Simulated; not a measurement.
Base system: GaN in the zinc blende structure (space group F-43m, No. 216; a = 4.549 Å). Axes: x, y, z lie along the cube axes.

One thing is altered: tensor shear ε_xz = −3.02 % (engineering shear γ = -0.0604); the atoms relax in the strained cell.

Levels (PAW): PBE (420 eV, no SOC); r2SCAN (500 eV, no SOC).

The geometry is relaxed with PBE.

| Item | Value |
|---|---|
| PBE pressure | 2.4 kbar |
| PBE width of the top valence band | 3.70 eV |
| PBE band gap | 1.28 eV |

Q: How does going to r2SCAN change the pressure, width of the top valence band and band gap?

A: The pressure drops by 61.4 kbar to -59.0 kbar; the width of the top valence band rises by 0.06 eV, from 3.70 eV to 3.76 eV; the band gap goes up by 0.39 eV, from 1.28 eV to 1.67 eV.

Single points use the geometry relaxed with PBE. Their cutoffs differ, which shifts pressures a little. Whether these cells are dynamically stable was not tested. This is not the structure that GaN has at room temperature and ambient pressure.
